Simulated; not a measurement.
Tl, response to strain

The reference is Tl in the hcp (Mg type) structure (space group P6_3/mmc, No. 194; relaxed with 0.1 eV smearing).

```
Tl
1.0
    3.47606     0.00000     0.00000
   -1.73803     3.01036     0.00000
    0.00000     0.00000     5.47151
Tl
2
Direct
  0.66667   0.33333   0.75000
  0.33333   0.66667   0.25000
```

Cartesian axes are those of the cell as printed.

Strains are applied to the cell and any free atomic positions relax; under biaxial strain the out-of-plane vector relaxes too.

Calculations: plane-wave PAW DFT at the PBEsol level (unnamed code 420 eV), no spin-orbit coupling.

```tsv
biaxial strain, plane normal [001], relaxed out of plane (%)	out-of-plane strain (%)
0	0.00
0.5	?
1	-0.93
1.5	-1.32
2	-1.71
2.5	-2.10
3	-2.50
```

Q: Fit ε⊥ = −νε + γε² (strains in %) to the rows shown and predict the withheld row.

A: Least squares on the printed values gives ν = 0.94 (the biaxial Poisson response) and γ = 0.036 (largest residual 0.03 %); this predicts -0.46 %, and the run gives -0.49 %, 0.03 lower.

Stability against distortions was not tested.
